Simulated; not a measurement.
## Volume per atom of InSb (model structure, started from the beta GaS type, P6₃/mmc, No. 194, 8 atoms in the cell) at several levels of theory

No measured value is used here. Each level relaxed the cell for itself, and PBEsol ended in a clearly different shape, with a shorter a axis and a longer c axis than the other two.

### Question
Put these levels in order of the volume per atom that they give for InSb (model structure, started from the beta GaS type, P6₃/mmc, No. 194, 8 atoms in the cell), smallest first: PBE, PBE-D3(BJ), PBEsol.

### Answer
PBEsol (33.00 Å³/atom), PBE-D3(BJ) (34.34 Å³/atom), PBE (35.94 Å³/atom)

The relaxed cells have a = 4.44 Å and c = 15.49 Å with PBEsol, 4.80 and 13.76 Å with PBE-D3(BJ), and 4.88 and 13.95 Å with PBE. PBEsol's volume thus belongs to a differently shaped structure, and its distance from the other two isn't the functional's effect on one and the same structure.

The program's density-functional and Hartree–Fock values are scalar-relativistic unless marked +SOC, with PAW data made under PBE.

A model structure was made by putting elements into a prototype or built by hand; it is no filed structure, need not be a known phase, and can be a saddle point held by its symmetry.
